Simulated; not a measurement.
The parent structure is Na in the bcc (W type) structure (space group Im-3m, No. 229; a = 4.171 Å). Axes: x, y, z lie along the cube axes.

The values are results of an electronic-structure code, PBEsol, PAW, cutoff 420 eV, no spin-orbit coupling, not measurements.

For the base:

The pressure is 0.0 GPa and the shortest interatomic distance is 361.2 pm.

Perturbation: a pure shear with ε_xz = ε_zx = -0.0134; the atoms relax in the strained cell.

Q: What happens to the energy relative to the base, pressure and shortest interatomic distance?

A: The energy increases by 0.5 meV/atom; the pressure (mean of the normal stresses, compression positive) remains 0.0 GPa; the shortest interatomic distance shrinks by 3.2 pm, from 361.2 pm to 358.0 pm.

Both cells were run on a 16×16×16 k-mesh; how far the small strain energy of this metal changes on denser meshes was not tested. Whether these cells are dynamically stable was not tested.
